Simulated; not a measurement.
The parent structure is CdS in the zinc blende structure (space group F-43m, No. 216; a = 5.927 Å). Axes: x, y, z lie along the cube axes.

Structures relaxed with PBE, PAW, 420 eV (without spin-orbit coupling), earlier PAW set.

Base:

Simulated powder pattern, Cu Kα, λ = 1.54184 Å (kinematic, ideal powder, no thermal factors, no anomalous dispersion; the 8 strongest lines at most, above 2 %, up to 2θ = 90°):

| 2θ (°) | I/Imax (%) | hkl |
|---|---|---|
| 26.04 | 100 | (111) |
| 30.16 | 23 | (200) |
| 43.17 | 57 | (220) |
| 51.11 | 45 | (311) |
| 62.70 | 8.8 | (400) |
| 69.08 | 17 | (331) |
| 79.17 | 18 | (422) |
| 85.04 | 13 | (333) |

After one change:

Simulated powder pattern, Cu Kα, λ = 1.54184 Å (kinematic, ideal powder, no thermal factors, no anomalous dispersion; the 8 strongest lines at most, above 2 %, up to 2θ = 90°):

```tsv
2θ (°)	I/Imax (%)
26.13	100
29.64	16
42.41	20
43.77	36
50.49	31
52.87	13
70.00	11
78.53	12
```

**Question.** Which change produced these results?
A) uniaxial strain ε_yy = +0.73 %
B) uniaxial strain ε_yy = −3.82 %
C) uniaxial stress, 1 GPa compression along x
D) biaxial strain +1.06 %, plane normal [001], relaxed out of plane

**Answer.** C, uniaxial stress, 1 GPa compression along x. Its volume per atom is 25.83 Å³ against 26.03 Å³, and its space group is I-4m2 (No. 119).

Stability under load was not tested beyond the relaxation.
